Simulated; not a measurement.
Starting structure for NH2 on the 1x1 (100) surface of monoclinic HfO2 (cut with top plane 2 O), one in a 1x1 cell, started at the site 'hollow O-O-O'.

Host crystal: monoclinic HfO2, with a band gap (PBE, scalar-relativistic without spin-orbit coupling).

```yaml
crystal:
  lattice:
    - [5.21201, 0.00000, 0.00000]
    - [0.00000, 5.35246, 0.00000]
    - [0.00000, 0.00000, 28.50000]
  atoms:
    - { symbol: O, position: [0.18629, 0.86339, 0.33630] }
    - { symbol: O, position: [0.31371, 0.36339, 0.33630] }
    - { symbol: Hf, position: [0.07292, 0.16028, 0.37287] }
    - { symbol: Hf, position: [0.42708, 0.66028, 0.37287] }
    - { symbol: O, position: [0.73895, 0.90072, 0.39944] }
    - { symbol: O, position: [0.76105, 0.40072, 0.39944] }
    - { symbol: O, position: [0.24321, 0.43921, 0.42373] }
    - { symbol: O, position: [0.25679, 0.93921, 0.42373] }
    - { symbol: Hf, position: [0.55357, 0.17504, 0.45058] }
    - { symbol: Hf, position: [0.94643, 0.67504, 0.45058] }
    - { symbol: O, position: [0.66702, 0.50181, 0.48738] }
    - { symbol: O, position: [0.83298, 0.00181, 0.48738] }
    - { symbol: O, position: [0.16702, 0.67450, 0.51262] }
    - { symbol: O, position: [0.33298, 0.17450, 0.51262] }
    - { symbol: Hf, position: [0.05357, 0.00128, 0.54942] }
    - { symbol: Hf, position: [0.44643, 0.50128, 0.54942] }
    - { symbol: O, position: [0.74321, 0.73711, 0.57627] }
    - { symbol: O, position: [0.75679, 0.23711, 0.57627] }
    - { symbol: O, position: [0.23895, 0.27559, 0.60056] }
    - { symbol: O, position: [0.26105, 0.77559, 0.60056] }
    - { symbol: Hf, position: [0.57292, 0.01603, 0.62713] }
    - { symbol: Hf, position: [0.92708, 0.51603, 0.62713] }
    - { symbol: O, position: [0.68629, 0.31293, 0.66370] }
    - { symbol: O, position: [0.81371, 0.81293, 0.66370] }
    - { symbol: N, position: [0.18629, 0.16836, 0.67212] }
    - { symbol: H, position: [0.34362, 0.16836, 0.69247] }
    - { symbol: H, position: [0.02896, 0.16836, 0.69247] }
```

All values below come from PBE (plane waves to 420 eV, PAW).

Model: 27-atom slab, 9.3 Å thick at the start under the adsorbate (thin: gaps and levels are the slab's own), 4x4x1 mesh, Fermi-Dirac 0.01 eV, dipole correction, 12 atoms held, the rest relaxed; no symmetry held; spin-polarised, no spin-orbit, no U, no dispersion correction. Held atoms (counted from 1): 1, 2, 3, 4, 5, 6, 7, 8, 9, 10, 11, 12.

Q: Which atoms move most when this structure relaxes, how far, and what energy is gained?

A: the energy falls by 2.07 eV. The run ends with a moment of 1.0 μB a cell. At the end it is bonded to Hf. In PBE it is, or lies within 0.03 eV of, the lowest of the starts that converged. Moves over a fifth of the largest (Å, atoms counted from 1):

```json
[
 {"atom": "N25", "Δx": "0.53", "Δy": "-0.83", "Δz": "0.57"},
 {"atom": "H26", "Δx": "-0.01", "Δy": "-0.60", "Δz": "0.95"},
 {"atom": "H27", "Δx": "0.34", "Δy": "-1.04", "Δz": "-0.06"},
 {"atom": "O23", "Δx": "0.32", "Δy": "-0.14", "Δz": "0.11"}
]
```

Path of the relaxation:

```json
[
 {"step": "1", "E − E_final (eV)": "2.069", "largest force component (eV/Å)": "2.593"},
 {"step": "3", "E − E_final (eV)": "0.747", "largest force component (eV/Å)": "2.154"},
 {"step": "5", "E − E_final (eV)": "0.197", "largest force component (eV/Å)": "0.790"},
 {"step": "7", "E − E_final (eV)": "0.051", "largest force component (eV/Å)": "0.223"},
 {"step": "8", "E − E_final (eV)": "0.023", "largest force component (eV/Å)": "0.320"},
 {"step": "10", "E − E_final (eV)": "0.005", "largest force component (eV/Å)": "0.105"},
 {"step": "12", "E − E_final (eV)": "0.001", "largest force component (eV/Å)": "0.091"},
 {"step": "15", "E − E_final (eV)": "0.000", "largest force component (eV/Å)": "0.012"}
]
```
